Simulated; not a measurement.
# Pt, response to strain

Start from Pt in the fcc (Cu type) structure (space group Fm-3m, No. 225; relaxed with 0.1 eV smearing).

```yaml
crystal:
  lattice:
    - [0.00000, 1.98603, 1.98603]
    - [1.98603, 0.00000, 1.98603]
    - [1.98603, 1.98603, 0.00000]
  atoms:
    - { symbol: Pt, position: [0.00000, 0.00000, 0.00000] }
```

Cartesian axes are those of the cell as printed.

Strains are applied to the cell and any free atomic positions relax; under biaxial strain the out-of-plane vector relaxes too.

The values are results of PBE, PAW, 420 eV (scalar-relativistic without spin-orbit coupling), not measurements.

Candidates:
(a) biaxial strain +0.42 %, plane normal [111], relaxed out of plane
(b) biaxial strain +2.08 %, plane normal [111], relaxed out of plane
(c) biaxial strain −2.08 %, plane normal [111], relaxed out of plane
(d) biaxial strain +1.25 %, plane normal [111], relaxed out of plane

Order them by out-of-plane strain, lowest first.

(b) biaxial strain +2.08 %, plane normal [111], relaxed out of plane (-2.27 %), (d) biaxial strain +1.25 %, plane normal [111], relaxed out of plane (-1.40 %), (a) biaxial strain +0.42 %, plane normal [111], relaxed out of plane (-0.48 %), (c) biaxial strain −2.08 %, plane normal [111], relaxed out of plane (+2.51 %)

No phonon test of stability was made. All final runs are without spin polarisation.
